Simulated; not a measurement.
Starting structure for a constructed model of the (100) surface of germanium, top plane replaced by N dimers, 2x1 (bottom of the slab: dihydride, held).

```yaml
crystal:
  lattice:
    - [8.14587, 0.00000, 0.00000]
    - [0.00000, 4.07294, 0.00000]
    - [0.00000, 0.00000, 27.00000]
  atoms:
    - { symbol: Ge, position: [0.25000, 0.00000, 0.34203] }
    - { symbol: Ge, position: [0.75000, 0.00000, 0.34203] }
    - { symbol: Ge, position: [0.25000, 0.50000, 0.39537] }
    - { symbol: Ge, position: [0.75000, 0.50000, 0.39537] }
    - { symbol: Ge, position: [0.00000, 0.50000, 0.44870] }
    - { symbol: Ge, position: [0.50000, 0.50000, 0.44870] }
    - { symbol: Ge, position: [0.00000, 0.00000, 0.50203] }
    - { symbol: Ge, position: [0.50000, 0.00000, 0.50203] }
    - { symbol: Ge, position: [0.25000, 0.00000, 0.55537] }
    - { symbol: Ge, position: [0.75000, 0.00000, 0.55537] }
    - { symbol: Ge, position: [0.25000, 0.50000, 0.60870] }
    - { symbol: Ge, position: [0.75000, 0.50000, 0.60870] }
    - { symbol: Ge, position: [0.00000, 0.50000, 0.66203] }
    - { symbol: Ge, position: [0.50000, 0.50000, 0.66203] }
    - { symbol: N, position: [0.15935, 0.00000, 0.69519] }
    - { symbol: N, position: [0.34065, 0.00000, 0.66945] }
    - { symbol: H, position: [0.39806, 0.00000, 0.30481] }
    - { symbol: H, position: [0.10194, 0.00000, 0.30481] }
    - { symbol: H, position: [0.89806, 0.00000, 0.30481] }
    - { symbol: H, position: [0.60194, 0.00000, 0.30481] }
```

The numbers are results of PBE (plane waves to 420 eV, PAW), not measurements.

Slab: 20 atoms, 10.5 Å thick at the start with caps and adatoms (thin: gaps and levels are the slab's own); k 4x7x1, smearing 0.025 eV, dipole-corrected; 8 atoms held, the rest relaxed; symmetry of the start imposed; no spin (no spin-polarised run to compare, though such a face may carry moments), no spin-orbit, no U. Held atoms (counted from 1): 1, 2, 3, 4, 17, 18, 19, 20.

**Question.** Which atoms move most when this structure relaxes, how far, and what energy is gained?

**Answer.** the energy falls by 3.79 eV. It is one candidate, not shown to be the stable structure of the face. Moves over a fifth of the largest (Å, atoms counted from 1):

```json
[
 {"atom": "Ge14", "Δx": "-0.40", "Δy": "0.00", "Δz": "0.32"},
 {"atom": "N16", "Δx": "-0.32", "Δy": "0.00", "Δz": "0.32"},
 {"atom": "N15", "Δx": "-0.01", "Δy": "0.00", "Δz": "-0.42"},
 {"atom": "Ge12", "Δx": "-0.15", "Δy": "0.00", "Δz": "0.21"},
 {"atom": "Ge11", "Δx": "0.01", "Δy": "0.00", "Δz": "-0.23"},
 {"atom": "Ge13", "Δx": "0.18", "Δy": "0.00", "Δz": "0.05"},
 {"atom": "Ge9", "Δx": "0.01", "Δy": "0.00", "Δz": "-0.15"},
 {"atom": "Ge10", "Δx": "0.00", "Δy": "0.00", "Δz": "0.14"}
]
```

Path of the relaxation:

```csv
step,E − E_final (eV),largest force component (eV/Å)
1,3.789,4.761
3,0.302,3.899
4,0.058,0.908
7,0.007,0.075
9,0.005,0.088
13,0.001,0.064
14,0.000,0.036
16,0.000,0.004
```
